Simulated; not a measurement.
Point-defect migration in rutile GeO2

Some mobile defects of rutile GeO2. Calculation: PBE, PAW (plane waves to 420 eV).

Each figure is the lowest single hop between equivalent sites among the routes that converged and passed our checks, counted from the lowest site run. It need not be the barrier to long-range diffusion, and untried routes may lie lower. Climbing-image NEB, static nuclei, fixed cells, no finite-size correction; on the finer meshes named, energies are single points at the band's geometries. Saddle orders were checked for a part of the study's bands only and are not shown. Vacancies start on their lattice site; split forms were not set up. Charge states are imposed.

| Defect | Route | Hop (Å) | Direction in the unit cell | Neighbours at the saddle | Cell |
|---|---|---|---|---|---|
| O vacancy, charge +2 | a nearby O jumps into the vacancy | 2.04 | (-0.32, -0.32, 0.00) | 2 Ge at 1.68 Å | 72 sites, 2×2×2 shifted |
| Ge vacancy, charge -4 | a nearby Ge jumps into the vacancy | 2.69 | (0.00, 0.00, -0.92) | 2 O at 1.68, O at 1.80, O at 2.15 Å | 72 sites, 2×2×2 shifted |
| interstitial H, charge +1 | H moves farthest | 1.59 | (-0.06, 0.13, -0.50) | Ge at 2.04; O at 1.23, O at 1.29 Å | 72 sites, 2×2×2 shifted |

### Question
Order these hops by barrier, lowest first, with values.

### Answer
interstitial H, charge +1: 0.63 eV; O vacancy, charge +2: 0.74 eV; Ge vacancy, charge -4: 2.41 eV. Gaps under about 0.1 eV are within the calculation's error.
